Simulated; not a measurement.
For YSi2 (model structure, started from the AlB2 type, P6/mmm, No. 191, 3 atoms in the cell), PBEsol (PAW) gives:

```
Quantity              Result
-------------------  -------
lattice parameter a  4.066 Å
lattice parameter c  3.893 Å
```

What does PBE-D3(BJ) (PAW) give for the same quantities?


- lattice constant a: 4.055 Å (shrinks by 0.3 %)
- lattice parameter c: 3.886 Å (drops by 0.2 %)

Changes are worked out from the printed values.

Unless a cell is named, each level is at its own relaxed cell (PBEsol 18.58, PBE-D3(BJ) 18.44 Å³/atom).

The program's density-functional and Hartree–Fock values are scalar-relativistic unless marked +SOC, with PAW data made under PBE.

A model structure was made by putting elements into a prototype or built by hand; here it ended with the formula and space group of a phase in our tables.

The program is a code for electronic structure.
